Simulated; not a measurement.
rock salt SrTe, (001) cell, strained to PbTe +1.0% (held in plane at the lattice of PbTe strained by +1 %): strain -1.26 and -1.26 % in plane, +0.34 % along the normal after relaxing.

```xyz
4
Lattice="4.6917 0.0000 0.0000 0.0000 4.6917 0.0000 0.0000 0.0000 6.7428" Properties=species:S:1:pos:R:3 pbc="T T T"
Sr     0.0000     0.0000     0.0000
Te     2.3459     2.3459     0.0000
Sr     2.3459     2.3459     3.3714
Te     0.0000     0.0000     3.3714
```

Methods: PBE (plane waves to 420 eV, PAW); r2SCAN (plane waves to 500 eV, PAW); PBE with spin-orbit coupling (plane waves to 420 eV, PAW); HSE06 (plane waves to 420 eV, PAW); HSE06 with spin-orbit coupling (plane waves to 420 eV, PAW). Geometries and values that name no level are of the first. Values not marked SOC have no spin–orbit coupling. Its k-point mesh 7×7×5, Fermi–Dirac width 0.01 eV. HSE06 ran on meshes of its own (4×4×3); its edges and gaps are taken over the mesh and over extra points off it, mostly where PBE has its edges.

All levels ran on one geometry.

| level | mesh | gap (eV) | valence edge over the mean potential (eV) | conduction edge (eV) |
|---|---|---|---|---|
| PBE | 7×7×5 | 1.72 | 2.18 | 3.90 |
| r2SCAN | 7×7×5 | 2.12 | 1.95 | 4.08 |
| HSE06 | 4×4×3 | 2.45 | 1.68 | 4.13 |
| PBE+SOC | 7×7×5 | 1.45 | 2.46 | 3.90 |
| HSE06+SOC | 4×4×3 | 2.14 | 1.98 | 4.13 |
